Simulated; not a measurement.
Consider NbN in the rock salt structure (space group Fm-3m, No. 225; a = 4.411 Å).

Structures relaxed with Kohn–Sham DFT with the r2SCAN functional, run with PAW and 500 eV plane waves, no SOC.

Base:

Simulated powder pattern, Cu Kα1, λ = 1.54056 Å (kinematic, ideal powder, no thermal factors, no anomalous dispersion; the 14 strongest lines at most, above 2 %, up to 2θ = 90°):

```
2θ (°)  I/Imax (%)    hkl
------  ----------  -----
35.21          100  (111)
40.88           86  (200)
59.19           54  (220)
70.78           41  (311)
74.44           18  (222)
88.61          8.8  (400)
```

Modification: a hydrostatic pressure of 18 GPa.

Q: How do the reflections move or split?

A: 
Simulated powder pattern, Cu Kα1, λ = 1.54056 Å (kinematic, ideal powder, no thermal factors, no anomalous dispersion; the 14 strongest lines at most, above 2 %, up to 2θ = 90°):

| 2θ (°) | d (Å) | I/Imax (%) | hkl |
|---|---|---|---|
| 35.82 | 2.505 | 100 | (111) |
| 41.60 | 2.169 | 85 | (200) |
| 60.29 | 1.534 | 53 | (220) |
| 72.15 | 1.308 | 40 | (311) |
| 75.91 | 1.252 | 18 | (222) |

The indices refer to the base's conventional cell; one index is shown for lines that coincide.

Load acts through the strain it causes; cell and atoms are relaxed under it. Stability against distortions was not tested. No other phases were tried under pressure. The final runs are not spin-polarised.
